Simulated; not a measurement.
The starting structures come from a database of crystals and need not be the phases stable at ambient conditions.

By PBEsol, the system below comes out a metal.

Number of open channels a spin (the run has no spin polarisation) at the Fermi level over the two-dimensional zone of MoIr (P-6m2, not sure to be the ambient phase, 2 atoms a cell, 15.1 Å³ an atom, -11 GPa at this level), current along the normal of (100), in fractions of the in-plane reciprocal vectors; no spin-orbit coupling.

Method: PBEsol (plane waves, PAW).

```
|9999955002222555555555222200559999|
|9999995022225555555555522220599999|
|5557772222255555555555552222277755|
|5555772222255555555555552222277555|
|5555722222222555555555222222227555|
|5555222222222557999755222222222555|
|5500222225555577797775555522222005|
|0000222555555777999777555555222000|
|0000225555555799999997555555522000|
|0000225555555799999997555555522000|
|0000225555557799999997755555522000|
|0000225555555799999997555555522000|
|0000225555555799999997555555522000|
|0000222555555777999777555555222000|
|5500222225555577797775555522222005|
|5555222222222557999755222222222555|
|5555722222222555555555222222227555|
|5555772222255555555555552222277555|
|5557772222255555555555552222277755|
|9999995022225555555555522220599999|
|9999955002222555555555222200559999|
|9999955002222555555555222200559999|
```
Scale: ten equal steps from 0 (start of '0') to 4 (end of '9'), in the order '0123456789'; x runs from -0.500 to 0.471, y from -0.500 (bottom) to 0.455 (top).

Problem. The cell's area is 12.48 Å². Estimate the mean number of channels and the conductance per area of one spin.

Solution. Mean 1.89 channels, 10 % of the zone closed; G/A = 3.874 × 10⁻⁵ S × 1.89 / 12.48 Å² = 0.59 × 10¹⁵ S/m².
